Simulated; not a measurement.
CdO: point defects

Take a 16-atom supercell of CdO in the rock salt structure (space group Fm-3m, No. 225; a = 4.706 Å) at its relaxed geometry as the base.

One neutral defect a cell, atoms relaxed at fixed cell.

The values are results of r2SCAN (plane waves to 500 eV, PAW, scalar-relativistic without spin-orbit coupling), not measurements.

| case | pressure | largest displacement of a host atom from its site in the perfect cell |
|---|---|---|
| perfect supercell | 0.0 GPa | – |
| In on a Cd site, symmetric start | 1.7 GPa | 0.10 Å |
| Li interstitial (started 1.84 Å from the nearest host atom) | 7.9 GPa | 0.23 Å |
| O on a Cd site (antisite), symmetric start | -2.7 GPa | 0.17 Å |
| Cd vacancy | -2.5 GPa | 0.15 Å |
| O vacancy | (withheld) | (withheld) |

What belongs in the blanks?


- O vacancy, pressure: -0.56 GPa
- O vacancy, largest displacement of a host atom from its site in the perfect cell: 0.04 Å

In so small a cell the defect repeats every few ångströms: this is an ordered compound, not a dilute defect. The mesh was chosen for an insulator and is coarse for the gapless case. Defects with a symmetric start kept the site's symmetry and may sit on a saddle; the others started slightly shaken. All final runs are without spin polarisation.

The program is a quantum-chemistry and plane-wave code.
